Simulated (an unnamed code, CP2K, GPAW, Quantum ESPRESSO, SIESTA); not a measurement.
**a (100) slab of KZnF3 (cut from a parent of space group no. 221; 10 atoms in the cell) computed with different codes at matched settings**

Self-consistent single point.

```xyz
10
Lattice="4.0308 0.0000 0.0000 0.0000 4.0308 0.0000 0.0000 0.0000 18.0711" Properties=species:S:1:pos:R:3 pbc="T T T"
K      0.0000     0.0000     8.0237
K      0.0000     0.0000    12.0711
Zn     2.0154     2.0154     6.0000
Zn     2.0154     2.0154    10.0474
F      2.0154     2.0154     8.0237
F      0.0000     2.0154     6.0000
F      2.0154     0.0000     6.0000
F      2.0154     2.0154    12.0711
F      0.0000     2.0154    10.0474
F      2.0154     0.0000    10.0474
```

All programs got the same cell, k-point mesh and kind of occupations (in the unnamed code's words: kpoints.mp_grid.grid = 4 4 1; scf.occupations.method = gaussian; scf.occupations.width = 0.2 eV); potentials, basis and cutoffs are each program's usual ones.

```tsv
code	model	largest force (eV/Å)	gap on the mesh (eV)	k-points	cutoff
Quantum ESPRESSO	PBE, PseudoDojo stringent norm-conserving (PBE) pseudopotentials	0.405	3.049	6	85 Ry
unnamed code	PBE, PAW files	0.419	2.911	6	420 eV
GPAW	PBE, GPAW PAW datasets PBE (gpaw-data 1.0.1)	0.432	–	6	950 eV
CP2K	PBE, GPW, DZVP-MOLOPT-SR-GTH basis, GTH-PBE potentials (GTH_POTENTIALS)	–	2.969	10	grid 600 Ry
SIESTA	GGA PBE, numerical atomic orbitals TZP, PseudoDojo PBE standard norm-conserving potentials (rewritten from UPF to PSML)	0.449	3.561	11	grid 350 Ry
```

Size of the force on each atom (eV/Å): Sizes of forces hide their directions.

| code | K1 | K2 | Zn3 | Zn4 | F5 | F6 | F7 | F8 | F9 | F10 |
|---|---|---|---|---|---|---|---|---|---|---|
| Quantum ESPRESSO | 0.060 | 0.193 | 0.362 | 0.405 | 0.172 | 0.331 | 0.331 | 0.377 | 0.028 | 0.028 |
| unnamed code | 0.059 | 0.187 | 0.336 | 0.404 | 0.173 | 0.341 | 0.341 | 0.419 | 0.029 | 0.029 |
| GPAW | 0.055 | 0.188 | 0.340 | 0.399 | 0.166 | 0.349 | 0.349 | 0.432 | 0.030 | 0.030 |
| SIESTA | 0.057 | 0.374 | 0.401 | 0.403 | 0.178 | 0.281 | 0.281 | 0.449 | 0.041 | 0.041 |

A dash marks a value that a program does not give, or that is left out as unsure.

No gap is tabulated for GPAW: it is not read from that output, or partly filled or unconverged empty levels leave it unsure.

Gaps are read on the mesh.

The spread over the programs that give each value: largest force within 0.044 eV/Å; gap on the mesh within 0.650 eV.

The starting cell comes from a database of computed structures (which also holds hypothetical and non-ambient phases and stackings), without a prior relaxation at this level. The slab is cut from that crystal, and its faces are unrelaxed. Its lattice was rescaled in the plane by a random factor within 2.5 % of one. On the unnamed code's run: Spin polarisation is off, though cut faces can carry moments; a gap of a slab can lie between surface states. The two faces of this cut differ, and no dipole correction was used.

Question: Why do the programs differ, and what cannot be compared?

Answer: Differences of this kind can come from the potentials, where these differ, and from what each basis and cutoff leave unconverged. The valence holds different numbers of electrons (Quantum ESPRESSO 100, the unnamed code 84, GPAW 84, CP2K 84, SIESTA 100). The zero of total energies and Fermi levels follows the potentials and each program's conventions, so they are not compared here. CP2K and SIESTA use small atom-centred bases, whose incompleteness enters pressures, forces and empty levels differently from a plane-wave cutoff. The programs reduce the same mesh by symmetry to different extents, which changes the work and not the result. In the gap, SIESTA (by 0.581) lies more than 0.12 eV from the median of the plane-wave programs. In the force vectors, SIESTA (by 0.186) lies more than 0.08 eV/Å from the median of the plane-wave programs.

Left out of this page: ABINIT (failed or unconverged).

Keys are those of the unnamed code.
